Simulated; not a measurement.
Input:

```
ZnO
1.0
    0.00000     2.25774     2.31251
    2.25774     0.00000     2.31251
    2.25774     2.25774     0.00000
Zn O
1 1
Direct
  0.00000   0.00000   0.00000
  0.75000   0.75000   0.75000
```

The numbers are results of PBEsol with spin-orbit coupling, rigid bands (plane waves, PAW), not measurements. Condition of this run: uniaxial stress zz = -1 GPa (compression positive) (the target of the relaxation). How the cell was made: cell and atoms relaxed with PBEsol, then loaded as said.

**Question.** What conductivity effective mass do dilute holes have at 300 K?

**Answer.** 1.58 (x), 1.58 (y), 1.68 (z) mₑ.

**Question.** What conductivity effective mass do dilute electrons have at 300 K?

**Answer.** 0.133 (x), 0.133 (y), 0.145 (z) mₑ.

**Question.** And the band gap?

**Answer.** 0.56 eV at this level; semilocal functionals usually fall short of the measured gap.

Rigid bands, one relaxation time for all states, no polarons.
